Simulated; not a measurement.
Consider this model of amorphous Si40O20.

```xyz
60
Lattice="9.9225 -0.2369 0.0822 -0.2369 10.9054 0.2103 0.0822 0.2103 10.1240" Properties=species:S:1:pos:R:3 pbc="T T T"
Si     6.9267     8.7763     7.0987
Si     2.1714     1.7624     5.6624
Si     0.3172    10.7872     3.4412
Si     0.7770    10.9625     6.9935
Si     6.7082     7.5060     4.9953
Si     8.2853     6.5308     6.7939
Si     2.6314     4.2729     2.5532
Si     3.4014     8.2311     3.2705
Si     9.2708    10.0321     1.1964
Si     5.2346     4.4572     7.3577
Si     2.8025     0.5484     3.7498
Si     7.6301     0.6010     9.7639
Si     0.9345     8.3059     5.1547
Si     6.7883     8.6060     9.4924
Si     8.2773     5.9112     4.3760
Si     4.5994     4.6923     9.6569
Si     1.0213    10.5552     9.3588
Si     4.8433     6.2127     5.7311
Si     7.8823     3.5185     4.5276
Si     1.8361     7.8734     1.4653
Si    -0.0204     6.5521     2.5259
Si     0.2203     4.1864     2.3233
Si     2.6334     5.6491     0.6120
Si     4.1265     2.3836     6.8620
Si     3.4104     2.0909     2.0459
Si     4.6055     8.5388     6.4368
Si     8.7798     6.5307     0.5854
Si     2.0031     8.7718     8.1470
Si     0.1058     3.9595     9.2867
Si     4.4738    10.1539     4.5480
Si     7.7586     0.2436     6.5957
Si     9.6626     0.8847     5.2329
Si     5.6092     2.4784    10.1078
Si     7.6614     4.2812     7.4086
Si     4.1578     5.9581     3.4621
Si     2.2950     1.6915     9.2666
Si     0.4054     6.1482     5.7475
Si     5.8523     5.8746     0.7676
Si     5.9389     1.1934     5.3605
Si     0.8389     6.1547     9.3966
O      8.0121     0.8235     8.1468
O      3.7991     1.8487     8.4900
O      8.2985     8.1495    10.0139
O      3.5837     8.8203     7.7501
O      9.7746     3.3113     0.8956
O      6.5746     2.4755     4.3891
O      0.0745     9.2184     4.1005
O      7.4586     5.5345     0.6926
O      8.5089     3.6447     8.6955
O      6.4125    10.1372     9.9675
O      1.1854     9.2419     6.6419
O      5.4402     5.8003     2.3686
O      9.1029     3.1139     3.4598
O      2.5111     8.2741     4.7020
O      4.9692     1.7898     1.4640
O      1.1561     2.7927     8.7279
O      2.4744     1.8315     0.7106
O      1.4648     7.2310     8.2668
O      5.7272     7.6208    10.2722
O      8.2473     3.3580     6.1423
```

These are PBE, scalar-relativistic without spin-orbit coupling (plane waves to 420 eV, PAW) values and carry that method's errors. The usual formal charges leave 120 electrons over, so the level spacing at the Fermi energy parts defect or band states and needn't be the band gap.

A CHGNet melt-quench gave the starting glass, which DFT then relaxed. O atoms were pushed apart under 1.9 Å during the dynamics, to hinder bonds among them. The hot cell started wider than the set density and was brought back towards it in steps. It is the lowest in DFT energy of 2 quenches. It is a model cell: composition and starting density were chosen by hand, and all elements were melted together. No dispersion term was used. A short ab initio anneal came between quench and relaxation. Its density started from a set value of 2.19 and ended at 2.19 g/cm³. The simulated quench (nominally 590 K/ps over its main leg) is rapid and tends to freeze in more defects than a deposited or slowly cooled glass has. Values belong to this one cell and scatter from quench to quench. The volume was held where the preparation left it and the shape relaxed, at a PBE pressure of -1.2 GPa (tension). Stress components on the final sampling reach 2.0 GPa. On a 2×2×2 Γ-centred mesh force components of up to 0.34 eV/Å stay, since the relaxation ran on the zone centre alone. Cycles of charging lowered its energy after that relaxation.

Neighbours within Si-Si 2.60 Å, Si-O 1.96 Å, O-O 1.58 Å count as bonded. Two cations that share two anions don't count as bonded, nor two that share one unless they lie closer than Si-Si 2.38 Å.

### Question
Give the coordination numbers, mean bond lengths and angles.

### Answer

The mean coordination of Si by anions comes out as 1.02 (18 with 0, 10 with 1, 5 with 2, 7 with 3); 110 close contacts or bonds to cations besides. The mean coordination of O comes out as 2.05 (19 with 2, 1 with 3). The mean Si-Si bond is 2.418 Å (spread 0.071 Å, 55 counted) and the mean Si-O bond is 1.679 Å (spread 0.039 Å, 41 counted). The bond angle at Si is mean 106.4°, spread 18.2° and the bond angle at O is mean 134.3°, spread 10.2°.

### Question
Which atoms depart from the most common coordination of their element?

### Answer
Si9 has 2 (Si17 2.46 Å, Si3 2.57 Å; Si12 at 2.69 Å just beyond); Si12 has 2 (O41 1.68 Å, O50 1.68 Å; Si9 at 2.69 Å just beyond); Si15 has 5 (Si5 2.32 Å, Si19 2.43 Å, Si21 2.43 Å, Si6 2.50 Å, Si37 2.51 Å); Si20 has 3 (Si8 2.42 Å, Si23 2.51 Å, Si21 2.51 Å); Si24 has 3 (O42 1.74 Å, Si2 2.38 Å, Si10 2.40 Å; Si39 at 2.64 Å just beyond); Si33 has 2 (O55 1.65 Å, Si16 2.47 Å); Si37 has 3 (Si13 2.30 Å, Si6 2.34 Å, Si15 2.51 Å); Si39 has 3 (O46 1.73 Å, Si31 2.40 Å, Si30 2.52 Å; Si24 at 2.64 Å just beyond); O51 has 3 (Si13 1.77 Å, Si28 1.78 Å, Si4 1.80 Å).

### Question
What Bader charges do the atoms carry, from a run on the zone centre alone?

### Answer
Means (range): Si +0.82 e (-0.14 to +2.46), O -1.65 e (-1.71 to -1.62).
| atom | charge (e) |
|---|---|
| Si1 | -0.06 |
| Si2 | -0.03 |
| Si3 | +0.82 |
| Si4 | +0.31 |
| Si5 | +0.00 |
| Si6 | -0.14 |
| Si7 | -0.03 |
| Si8 | +0.77 |
| Si9 | +0.20 |
| Si10 | -0.00 |
| Si11 | +0.00 |
| Si12 | +1.64 |
| Si13 | +1.98 |
| Si14 | +2.44 |
| Si15 | -0.08 |
| Si16 | +0.15 |
| Si17 | +0.23 |
| Si18 | -0.03 |
| Si19 | +2.46 |
| Si20 | +0.00 |
| Si21 | +0.08 |
| Si22 | +1.59 |
| Si23 | -0.09 |
| Si24 | +0.72 |
| Si25 | +1.55 |
| Si26 | +0.91 |
| Si27 | +1.57 |
| Si28 | +2.22 |
| Si29 | +2.41 |
| Si30 | +0.07 |
| Si31 | +0.98 |
| Si32 | +0.12 |
| Si33 | +1.12 |
| Si34 | +1.64 |
| Si35 | +0.87 |
| Si36 | +2.29 |
| Si37 | +0.37 |
| Si38 | +2.23 |
| Si39 | +0.81 |
| Si40 | +0.84 |
| O41 | -1.64 |
| O42 | -1.62 |
| O43 | -1.67 |
| O44 | -1.65 |
| O45 | -1.62 |
| O46 | -1.62 |
| O47 | -1.65 |
| O48 | -1.66 |
| O49 | -1.64 |
| O50 | -1.63 |
| O51 | -1.71 |
| O52 | -1.64 |
| O53 | -1.63 |
| O54 | -1.66 |
| O55 | -1.63 |
| O56 | -1.64 |
| O57 | -1.67 |
| O58 | -1.66 |
| O59 | -1.64 |
| O60 | -1.65 |
